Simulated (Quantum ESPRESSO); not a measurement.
## Variants of one calculation on TeHO3 (Pna2_1, 40 atoms in the cell)

```
CELL_PARAMETERS angstrom
     12.09004     0.00000     0.00000
      0.00000     8.40118     0.00000
      0.00000     0.00000     4.87751
ATOMIC_POSITIONS crystal
  Te 0.38803 0.46409 0.00067
  Te 0.61197 0.53591 0.50067
  Te 0.11197 0.96409 0.50067
  Te 0.88803 0.03591 0.00067
  Te 0.06137 0.35783 0.85536
  Te 0.93863 0.64217 0.35536
  Te 0.43863 0.85783 0.35536
  Te 0.56137 0.14217 0.85536
  H  0.27028 0.56156 0.59405
  H  0.72972 0.43844 0.09405
  H  0.22972 0.06156 0.09405
  H  0.77028 0.93844 0.59405
  H  0.29187 0.31739 0.39397
  H  0.70813 0.68261 0.89397
  H  0.20813 0.81739 0.89397
  H  0.79187 0.18261 0.39397
  O  0.26115 0.48189 0.74146
  O  0.73885 0.51811 0.24146
  O  0.23885 0.98189 0.24146
  O  0.76115 0.01811 0.74146
  O  0.04268 0.44981 0.49942
  O  0.95732 0.55019 0.99942
  O  0.45732 0.94981 0.99942
  O  0.54268 0.05019 0.49942
  O  0.65158 0.34650 0.69941
  O  0.34842 0.65350 0.19941
  O  0.84842 0.84650 0.19941
  O  0.15158 0.15350 0.69941
  O  0.51728 0.40666 0.24076
  O  0.48272 0.59334 0.74076
  O  0.98272 0.90666 0.74076
  O  0.01728 0.09334 0.24076
  O  0.42450 0.26774 0.79546
  O  0.57550 0.73226 0.29546
  O  0.07550 0.76774 0.29546
  O  0.92450 0.23226 0.79546
  O  0.27767 0.33369 0.19570
  O  0.72233 0.66631 0.69570
  O  0.22233 0.83369 0.69570
  O  0.77767 0.16631 0.19570
```

Base run A: LDA (PZ), GBRV 1.5 ultrasoft (LDA) pseudopotentials run with Quantum ESPRESSO 7.5, self-consistent single point.

Its settings: ecutwfc = 40 Ry; ecutrho = 200 Ry; occupations = fixed; potentials = {Te: te_lda_v1.uspp.F.UPF, H: h_lda_v1.4.uspp.F.UPF, O: o_lda_v1.2.uspp.F.UPF}; K_POINTS = automatic 2 2 3 0 0 0; nbnd = 104; conv_thr = 1e-10 Ry; mixing_beta = 0.5.

The starting cell comes from a database of computed structures (which also holds hypothetical and non-ambient phases and stackings), without a prior relaxation at this level. Its lattice was rescaled by a random factor within 2.5 % of one. Spin-orbit coupling is off.

ΔF is the free energy per atom less that of run A. 

Run A gave: pressure (GPa) -2.19; largest force (eV/Å) 0.708; gap on the mesh (eV) 1.869; k-points 8.

Runs:
- B: K_POINTS: automatic 2 2 3 0 0 0 → automatic 1 1 2 0 0 0
- C: lattice scaled by 1.015
- D: occupations: fixed → smearing; nbnd: 104 → default; smearing: default → mp; degauss: default → 0.02205 Ry
- E: nbnd: 104 → 101
- F: mixing_beta: 0.5 → 0.2; mixing_mode: default → local-TF

Question: What does run C change against A?

Answer: The free energy goes up by 17.9 meV/atom, the pressure goes from -2.19 to -7.83 GPa, the largest force goes from 0.708 to 0.506 eV/Å and the gap on the mesh goes from 1.869 to 1.685 eV.

Question: What does run B change against A?

Answer: The free energy is nearly the same (within 1 meV/atom), the pressure hardly changes (-2.19 to -2.22 GPa), the largest force hardly changes (0.708 to 0.700 eV/Å) and the gap on the mesh goes from 1.869 to 1.901 eV.

| run | ΔF (meV/atom) | pressure (GPa) | largest force (eV/Å) | gap on the mesh (eV) | k-points |
|---|---|---|---|---|---|
| A | 0.00 | -2.19 | 0.708 | 1.869 | 8 |
| B | 0.46 | -2.22 | 0.700 | 1.901 | 2 |
| C | 17.9 | -7.83 | 0.506 | 1.685 | 8 |
| D | 0.00 | -2.19 | 0.708 | 1.869 | 8 |
| E | 0.00 | -2.19 | 0.708 | 1.869 | 8 |
| F | 0.00 | -2.19 | 0.708 | 1.869 | 8 |
